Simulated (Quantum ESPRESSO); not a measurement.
Output of a Quantum ESPRESSO run (abridged):

```
     G-vector sticks info
     --------------------
     sticks:   dense  smooth     PW     G-vecs:    dense   smooth      PW
     Sum        1891    1891    511                78033    78033   11319

     bravais-lattice index     =            4
     lattice parameter (alat)  =       8.9485  a.u.
     unit-cell volume          =     736.3420 (a.u.)^3
     number of atoms/cell      =            6
     number of atomic types    =            2
     number of electrons       =        76.00
     number of Kohn-Sham states=           46
     kinetic-energy cutoff     =      85.0000  Ry
     charge density cutoff     =     340.0000  Ry
     scf convergence threshold =      1.0E-10
     mixing beta               =       0.7000
     number of iterations used =            8  plain     mixing
     Exchange-correlation= PBESOL
                           (   1   4  10   8   0   0   0)

     crystal axes: (cart. coord. in units of alat)
               a(1) = (   1.000000   0.000000   0.000000 )
               a(2) = (  -0.500000   0.866025   0.000000 )
               a(3) = (   0.000000   0.000000   1.186578 )

     reciprocal axes: (cart. coord. in units 2 pi/alat)
               b(1) = (  1.000000  0.577350 -0.000000 )
               b(2) = (  0.000000  1.154701  0.000000 )
               b(3) = (  0.000000 -0.000000  0.842760 )

     ./Ti.upf
     Pseudo is Norm-conserving + core correction, Zval = 12.0
     Using radial grid of 1586 points,  6 beta functions with:

     ./Sn.upf
     Pseudo is Norm-conserving + core correction, Zval = 14.0
     Using radial grid of 1630 points,  8 beta functions with:

     atomic species   valence    mass     pseudopotential
     Ti               12.00    47.86700     Ti( 1.00)
     Sn               14.00   118.71000     Sn( 1.00)

     24 Sym. Ops., with inversion, found (12 have fractional translation)

   Cartesian axes

     site n.     atom                  positions (alat units)
         1        Ti     tau(   1) = (   0.5000000   0.2886751   0.2966444  )
         2        Ti     tau(   2) = (  -0.0000000   0.5773503   0.8899332  )
         3        Ti     tau(   3) = (   0.0000000   0.0000000   0.0000000  )
         4        Ti     tau(   4) = (   0.0000000   0.0000000   0.5932888  )
         5        Sn     tau(   5) = (   0.5000000   0.2886751   0.8899332  )
         6        Sn     tau(   6) = (  -0.0000000   0.5773503   0.2966444  )

     number of k points=    24  Fermi-Dirac smearing, width (Ry)=  0.0073
                       cart. coord. in units 2pi/alat
        k(    1) = (   0.0000000   0.0000000   0.0000000), wk =   0.0081633
        k(    2) = (   0.0000000   0.0000000   0.1685520), wk =   0.0163265
        k(    3) = (   0.0000000   0.0000000   0.3371040), wk =   0.0163265
   [... 21 lines left out ...]

     Dense  grid:    78033 G-vectors     FFT dimensions: (  54,  54,  64)

     Initial potential from superposition of free atoms

     starting charge      75.9913, renormalised to      76.0000

     Self-consistent Calculation

     iteration #  1     ecut=    85.00 Ry     beta= 0.70
     Davidson diagonalization with overlap
     ethr =  1.00E-02,  avg # of iterations =  2.0

     Threshold (ethr) on eigenvalues was too large:
     Diagonalizing with lowered threshold

     Davidson diagonalization with overlap
     ethr =  1.50E-04,  avg # of iterations =  6.2

     total energy              =    -789.16493932 Ry
     estimated scf accuracy    <       0.16253856 Ry

     iteration #  2     ecut=    85.00 Ry     beta= 0.70
     Davidson diagonalization with overlap
     ethr =  2.14E-04,  avg # of iterations =  8.0

     total energy              =    -788.99781277 Ry
     estimated scf accuracy    <       1.42137750 Ry

     iteration #  3     ecut=    85.00 Ry     beta= 0.70
     Davidson diagonalization with overlap
     ethr =  2.14E-04,  avg # of iterations =  8.8

     total energy              =    -789.17371289 Ry
     estimated scf accuracy    <       0.70074475 Ry

   [... 11 blocks of this kind left out ...]

     iteration # 15     ecut=    85.00 Ry     beta= 0.70
     Davidson diagonalization with overlap
     ethr =  1.52E-11,  avg # of iterations =  2.6

     total energy              =    -789.22124550 Ry
     estimated scf accuracy    <          4.2E-09 Ry

     iteration # 16     ecut=    85.00 Ry     beta= 0.70
     Davidson diagonalization with overlap
     ethr =  5.59E-12,  avg # of iterations =  7.0

     End of self-consistent calculation

          k = 0.0000 0.0000 0.0000 (  9805 PWs)   bands (ev):

   -42.3325 -42.3225 -42.1825 -42.1289 -18.8581 -18.8332 -18.7452 -18.7452
   -18.7325 -18.6796 -18.6796 -18.5364 -18.5364 -18.5165 -18.5165 -18.2441
    -6.7814  -6.7794  -6.7289  -6.7289  -6.7061  -6.7061  -6.7015  -6.7015
    -6.6823  -6.6823   4.3781   7.2636  10.2069  11.1483  11.1483  12.5103
    12.5103  12.9571  13.2191  13.2191  13.4723  13.4723  15.2531  15.2531
    15.5564  15.7678  16.2827  16.2827  16.5047  16.5047

          k = 0.0000 0.0000 0.1686 (  9727 PWs)   bands (ev):

   -42.3313 -42.3233 -42.1776 -42.1342 -18.8576 -18.8372 -18.7392 -18.7392
   -18.6865 -18.6863 -18.6863 -18.5341 -18.5341 -18.5181 -18.5181 -18.2918
    -6.7754  -6.7736  -6.7259  -6.7259  -6.7078  -6.7078  -6.7000  -6.7000
    -6.6841  -6.6841   4.5784   6.8515  10.5262  11.2014  11.2014  12.1691
    12.1691  13.0314  13.4935  13.4935  13.5331  13.5331  14.8009  15.4011
    15.4011  15.8672  16.2962  16.2962  16.4266  16.4266

   [... 22 blocks of this kind left out ...]

     the Fermi energy is    14.3484 ev

!    total energy              =    -789.22124550 Ry
     estimated scf accuracy    <          5.7E-11 Ry
     smearing contrib. (-TS)   =      -0.01112203 Ry
     internal energy E=F+TS    =    -789.21012347 Ry

     The total energy is F=E-TS. E is the sum of the following terms:
     one-electron contribution =    -224.92304960 Ry
     hartree contribution      =     152.77198851 Ry
     xc contribution           =    -156.91970392 Ry
     ewald contribution        =    -560.13935846 Ry

     convergence has been achieved in  16 iterations

     Forces acting on atoms (cartesian axes, Ry/au):

     atom    1 type  1   force =     0.00000000    0.00000000    0.00000000
   [... zero for the other atoms too ...]

     Total force =     0.000000     Total SCF correction =     0.000000

          total   stress  (Ry/bohr**3)                   (kbar)     P=      -30.48
  -0.00021057   0.00000000  -0.00000000          -30.98        0.00       -0.00
   0.00000000  -0.00021057   0.00000000            0.00      -30.98        0.00
  -0.00000000   0.00000000  -0.00020054           -0.00        0.00      -29.50

   JOB DONE.
```

Problem. Write an input that gives this output.

Solution. Other spellings and defaults could give the same log, and not every line can be read from it. The input that was run (DFT, PBEsol, plane waves, PseudoDojo standard norm-conserving (PBESOL) pseudopotentials):

```fortran
&CONTROL
 calculation = 'scf',
 prefix = 'ti2sn',
 outdir = './work',
 pseudo_dir = './',
 tprnfor = .true.,
 tstress = .true.,
/
&SYSTEM
 ibrav = 4,
 A = 4.7353497715,
 C = 5.6188600000,
 nat = 6,
 ntyp = 2,
 ecutwfc = 85,
 occupations = 'smearing',
 smearing = 'fd',
 degauss = 0.0073499,
/
&ELECTRONS
 conv_thr = 1e-10,
/
ATOMIC_SPECIES
Ti    47.8670  Ti.upf
Sn   118.7100  Sn.upf
ATOMIC_POSITIONS {crystal}
Ti    0.6666666667    0.3333333333    0.2500000000
Ti    0.3333333333    0.6666666667    0.7500000000
Ti    0.0000000000    0.0000000000    0.0000000000
Ti    0.0000000000    0.0000000000    0.5000000000
Sn    0.6666666667    0.3333333333    0.7500000000
Sn    0.3333333333    0.6666666667    0.2500000000
K_POINTS {automatic}
7 7 5  0 0 0
```

The starting cell comes from a database of computed structures (which also holds hypothetical and non-ambient phases and stackings), without a prior relaxation at this level. Spin polarisation is off. With a pressure of about -3 GPa the cell is away from its equilibrium volume at this level.
